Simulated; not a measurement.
# Ti3Al: response to strain

The parent structure is Ti$_{3}$Al (space group P6_3/mmc, No. 194; a = 5.7553 Å, c = 4.6546 Å). Axes: x lies along a and z along c of the hexagonal cell.

Strains are applied to the cell and any free atomic positions relax; under biaxial strain the out-of-plane vector relaxes too; under stress the whole cell relaxes.

Computed with PBE, PAW, 420 eV (no spin-orbit coupling), earlier PAW set.

Notes on the quantities. energy relative to the base: free energy F; pressure: mean of the normal stresses, compression positive.

```tsv
case	energy relative to the base	shortest interatomic distance	pressure
base	0 meV/atom	5.337 bohr	0.0 GPa
biaxial strain −4.07 %, plane normal [001], relaxed out of plane	+47 meV/atom	…	8.0 GPa
biaxial strain −1.35 %, plane normal [001], relaxed out of plane	…	5.264 bohr	2.3 GPa
biaxial strain −1.30 %, plane normal [001], relaxed out of plane	+4.4 meV/atom	5.266 bohr	2.2 GPa
isotropic strain −0.82 %	+3.7 meV/atom	5.294 bohr	3.0 GPa
isotropic strain +5.44 %	+137 meV/atom	5.628 bohr	-13.4 GPa
uniaxial strain ε_xx = −2.67 %	+7.4 meV/atom	5.236 bohr	3.2 GPa
uniaxial strain ε_yy = −1.37 %	+1.9 meV/atom	5.293 bohr	…
uniaxial strain ε_yy = −1.15 %	+1.3 meV/atom	5.300 bohr	1.3 GPa
uniaxial stress, 1 GPa tension along x	+0.4 meV/atom	5.345 bohr	–
```

What belongs in the blanks?


- biaxial strain −4.07 %, plane normal [001], relaxed out of plane, shortest interatomic distance: 5.120 bohr
- biaxial strain −1.35 %, plane normal [001], relaxed out of plane, energy relative to the base: +4.7 meV/atom
- uniaxial strain ε_yy = −1.37 %, pressure: 1.6 GPa

Beyond what the load breaks, stability against distortions was not tested. The final runs are not spin-polarised.
